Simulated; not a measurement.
```cif
data_Cd2S2
_chemical_formula_sum 'Cd2 S2'
_space_group_name_H-M_alt 'P63mc'
_space_group_IT_number 186
_space_group_name_Hall 'P 6c -2c'
_cell_length_a 4.12463
_cell_length_b 4.12463
_cell_length_c 6.70977
_cell_angle_alpha 90.000
_cell_angle_beta 90.000
_cell_angle_gamma 120.000
loop_
_atom_site_label
_atom_site_type_symbol
_atom_site_symmetry_multiplicity
_atom_site_Wyckoff_symbol
_atom_site_fract_x
_atom_site_fract_y
_atom_site_fract_z
_atom_site_occupancy
Cd1 Cd 2 b 0.33333 0.66667 0.00020 1
S1 S 2 b 0.33333 0.66667 0.37680 1
```

Levels: band masses from HSE06, rigid bands; dielectric response from PBEsol.

How strongly do carriers couple to polar optical modes here, and what mobility does that allow at 300 K?

electrons: mass 0.182 mₑ, α = 0.46, about 550 cm²/(V·s) by the iterated Boltzmann equation for weak coupling; holes: mass 1.13 mₑ, α = 1.15, about 23 cm²/(V·s) by Feynman's variational polaron with Hellwarth and Biaggio's mobility (ε∞ 6.3, static ε 9.6, LO 36 meV).

Model: isotropic Fröhlich coupling of one parabolic band to one effective longitudinal optical (LO) phonon, from the dielectric constants and phonon modes at the zone centre, chosen so that α equals the sum over the polar modes. Acoustic, nonpolar, intervalley and impurity scattering are left out, and they lower the mobility further; with several valleys or bands the averaged mass is a rough stand-in. Semilocal functionals tend to overestimate ε∞, which makes α low and the mobility high.
